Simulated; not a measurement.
**(ZnO)5/(TiC)13 rock salt (110) superlattice on MgO (ZnO held in this type, which need not be the stable form)**

A (110) superlattice of 5 layers of ZnO and 13 of TiC (both in the rock salt type), in-plane lattice that of MgO; the cell holds Zn5O5Ti13C13 (ZnO held in this type, which need not be the stable form).

Method: PBE (plane waves to 420 eV, PAW). Spin–orbit coupling is left out; the runs are not spin-polarised. Its k-point mesh 12×9×2, Fermi–Dirac width 0.05 eV.

The period is 27.96 Å and the in-plane lattice vector is 3.008 Å. The strain of bulk ZnO held on this lattice, in plane and along the normal is -1.76 %, then +1.70 %. No band offsets are given: TiC is metallic, so it has no gap whose edges could be lined up with those of ZnO. Besides, the middle of a layer isn't like its bulk (the averaged potential bends, or planes rumple or pair).

```xyz
36
Lattice="3.0078 0.0000 0.0000 0.0000 4.2536 0.0000 0.0000 0.0000 27.9577" Properties=species:S:1:pos:R:3 pbc="T T T"
Zn     0.0000     0.0000    -0.1266
O      0.0000     2.1268    -0.0574
Zn     1.5039     2.1268     1.5648
O      1.5039     0.0000     1.5478
Zn     0.0000     0.0000     3.0977
O      0.0000     2.1268     3.0977
Zn     1.5039     2.1268     4.6307
O      1.5039     0.0000     4.6477
Zn     0.0000     0.0000     6.3221
O      0.0000     2.1268     6.2529
Ti     1.5039     2.1268     7.8230
C      1.5039     0.0000     7.8425
Ti     0.0000     0.0000     9.3358
C      0.0000     2.1268     9.3058
Ti     1.5039     2.1268    10.9016
C      1.5039     0.0000    10.8953
Ti     0.0000     0.0000    12.4387
C      0.0000     2.1268    12.4295
Ti     1.5039     2.1268    13.9859
C      1.5039     0.0000    13.9837
Ti     0.0000     0.0000    15.5304
C      0.0000     2.1268    15.5291
Ti     1.5039     2.1268    17.0766
C      1.5039     0.0000    17.0766
Ti     0.0000     0.0000    18.6227
C      0.0000     2.1268    18.6240
Ti     1.5039     2.1268    20.1672
C      1.5039     0.0000    20.1695
Ti     0.0000     0.0000    21.7144
C      0.0000     2.1268    21.7237
Ti     1.5039     2.1268    23.2516
C      1.5039     0.0000    23.2578
Ti     0.0000     0.0000    24.8173
C      0.0000     2.1268    24.8473
Ti     1.5039     2.1268    26.3302
C      1.5039     0.0000    26.3107
```
